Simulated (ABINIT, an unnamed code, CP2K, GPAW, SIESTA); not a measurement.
**Code comparison for a sheet of ZrS2 (3 atoms in the cell)**

Band-structure calculation.

```
ZrS2
1.0
    3.62137     0.00000     0.00000
   -1.81068     3.13620     0.00000
    0.00000     0.00000    16.94733
Zr S
1 2
Direct
  0.00000   0.00000   0.50000
  0.33333   0.66667   0.58696
  0.66667   0.33333   0.41304
```

Shared settings, as the unnamed code writes them: kpoints.mp_grid.grid = 6 6 1; scf.occupations.method = gaussian; scf.occupations.width = 0.05 eV. Potentials and cutoffs stand in the table.

```json
[
 {"code": "ABINIT", "model": "PBE, norm-conserving pseudopotentials (PseudoDojo nc-sr-05 PBE standard)", "gap along the path (eV)": "0.99", "smallest direct gap (eV)": "1.66", "cutoff": "66 Ry"},
 {"code": "GPAW", "model": "PBE, GPAW PAW datasets PBE (gpaw-data 1.0.1)", "gap along the path (eV)": "1.00", "smallest direct gap (eV)": "1.66", "cutoff": "600 eV"},
 {"code": "unnamed code", "model": "PBE, default PAW files", "gap along the path (eV)": "1.00", "smallest direct gap (eV)": "1.66", "cutoff": "default"},
 {"code": "CP2K", "model": "PBE, GPW, DZVP-MOLOPT-SR-GTH basis, GTH-PBE potentials (GTH_POTENTIALS)", "gap along the path (eV)": "1.00", "smallest direct gap (eV)": "1.64", "cutoff": "grid 500 Ry"},
 {"code": "SIESTA", "model": "GGA PBE, numerical atomic orbitals DZP, PseudoDojo PBE standard norm-conserving potentials (rewritten from UPF to PSML)", "gap along the path (eV)": "0.80", "smallest direct gap (eV)": "1.43", "cutoff": "grid 400 Ry"}
]
```

The spread over the programs that give each value: gap along the path within 0.20 eV; smallest direct gap within 0.23 eV.

CP2K and SIESTA use small atom-centred bases, whose incompleteness enters pressures, forces and empty levels differently from a plane-wave cutoff.

In the gap along the path, SIESTA stands apart from the plane-wave programs.

The starting cell was generated: these elements placed on a structure prototype, without a prior relaxation; it need not be a known phase or ordering of this composition. Its lattice was rescaled in the plane by a random factor within 2.5 % of one.

Left out of this page: Quantum ESPRESSO, Elk and FLEUR (not drawn, or without a comparable value).

Keys are those of the unnamed code.
